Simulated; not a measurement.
Defect migration in SrMoO4 (C2/c): Sr vacancy, charge state -2. These are PBE, PAW (plane waves to 420 eV) values and carry that method's errors.

Settings: 96 host sites, the relaxed PBE lattice, the Γ point alone, smearing 0.01 eV, spin-restricted, no image-charge correction. Static, classical nuclei. The charge state is imposed; whether it is stable for some Fermi level was not computed. Forms of the defect that were not tried may lie lower.

Barriers: single points on a 2×2×2 k-point mesh shifted by half a step at the bands' geometries.

The step: one Sr atom jumps into the vacancy from a nearby Sr site; the atom moves 3.86 Å along (0.00, -0.24, 0.47) of the unit cell; the moving atom starts with neighbours O at 2.51, O at 2.56, O at 2.58, O at 2.64, O at 2.65, 3 O at 2.71 Å and ends with O at 2.51, O at 2.56, O at 2.58, O at 2.64, O at 2.65, 3 O at 2.71 Å.

Problem. What is the computed migration barrier of this step (PBE, PAW)?

Solution. 1.67 eV, the same both ways. At the saddle the moving atom has neighbours 2 O at 2.27, O at 2.51, O at 2.53 Å. The check of the saddle point's order was inconclusive, and it lies on a symmetry element of the cell, where a band can be held.
